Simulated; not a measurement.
The reference is MoS2 in the 3R-MoS2 type structure (space group R3m, No. 160; layered, stacked along the Cartesian z axis).

```yaml
crystal:
  lattice:
    - [1.55787, 0.89944, 5.78587]
    - [-1.55787, 0.89944, 5.78587]
    - [0.00000, -1.79888, 5.78587]
  atoms:
    - { symbol: Mo, position: [0.00004, 0.00004, 0.00004] }
    - { symbol: S, position: [0.75646, 0.75646, 0.75646] }
    - { symbol: S, position: [0.57680, 0.57680, 0.57680] }
```

Cartesian axes are those of the cell as printed.

The values are results of an electronic-structure code, PBEsol-D3(BJ), PAW, cutoff 420 eV, spin-orbit coupling left out, earlier PAW set, not measurements.

Base values:

- Hole mass: 1.13 mₑ along k, 0.46 mₑ across (at T)
- Band gap: 0.50 eV

It is then changed as follows: uniaxial strain ε_zz = −0.23 %, all other strain components held at zero; the atoms relax in the strained cell.

**Question.** How does this affect the hole mass?

**Answer.** The hole mass goes from 1.13 mₑ along k, 0.46 mₑ across (at T) to 1.16 mₑ along k, 0.45 mₑ across (at T).

**Question.** What happens to the band gap?

**Answer.** The band gap drops by 0.01 eV (0.50 eV → 0.49 eV).

**Question.** Estimate the effect on the stress.

**Answer.** The stress (xx, yy, zz, yz, xz, xy; compression positive) amounts to (0.05, 0.05, 0.20, 0.00, 0.00, 0.00) GPa.

Masses are band curvatures over ±0.01 Å⁻¹ around the edge. Along k means along the line from Γ to the band edge. Stability against distortions was not tested.
